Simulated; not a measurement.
Wall time of one geometry of anthracene (C14H10) on 1 x GB300 with 34 host threads. Gaussian bases, the program's default integral fits (for RI-MP2, def2-universal-jkfit and cc-pVTZ-RIFIT instead), an otherwise idle machine; small jobs can leave threads idle. Runs that failed, didn't converge or took under half a second are not listed.

```tsv
level/basis	basis functions	asked for	time
RI-MP2/cc-pVTZ	560	energy	1.7 s
CCSD(T)/cc-pVDZ	246	energy	2.9 s
PBE/def2-TZVPD	608	energy and forces	3.8 s
PBE0/def2-TZVPD	608	energy and forces	4.6 s
r2SCAN/def2-TZVPD	608	energy and forces	6.8 s
wB97M-V/def2-TZVPD	608	energy and forces	12 s
```
